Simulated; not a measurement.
An input (PBE, spin-orbit coupling left out):

Input:
```yaml
crystal:
  lattice:
    - [0, 3.0045265215, 3.0045265215]
    - [3.0045265215, 0, 3.0045265215]
    - [3.0045265215, 3.0045265215, 0]
  atoms:
    - { symbol: Pb, position: [0, 0, 0] }
    - { symbol: S, position: [0.5, 0.5, 0.5] }
basis: { ecutwfc: 420, ecutrho_ratio: 4, xc_grid: 2, fft_grid_basis: typed }
kpoints: { mp_grid: { grid: [10, 10, 10] } }
hamiltonian:
  xc: pbe
  dispersion: none
  pseudopotentials: { kind: paw }
scf: { occupations: { method: fermi_dirac, width: 0.05 } }
relax: { f_tol: 0.01, max_steps: 60, cell: { stress_tol: 0.02, p_target: 0.3 } }
output: { forces: true, stress: true }
checkpoint: { write: state.ck, write_every: 1000 }
```

Which symmetry and how many k-points will the program report, and about how many plane waves at Γ?

Space group Fm-3m (ITA 225) with 48 operations, k-points 47 of 1000, and 1067 plane waves at Γ.

Load acts through the strain it causes; cell and atoms are relaxed under it. Whether these cells are dynamically stable was not tested. The input starts from the cell of PbS in the rock salt structure (space group Fm-3m, No. 225) relaxed at zero pressure, and relaxes it to a pressure of 0.3 GPa. The counts are those of the starting cell.
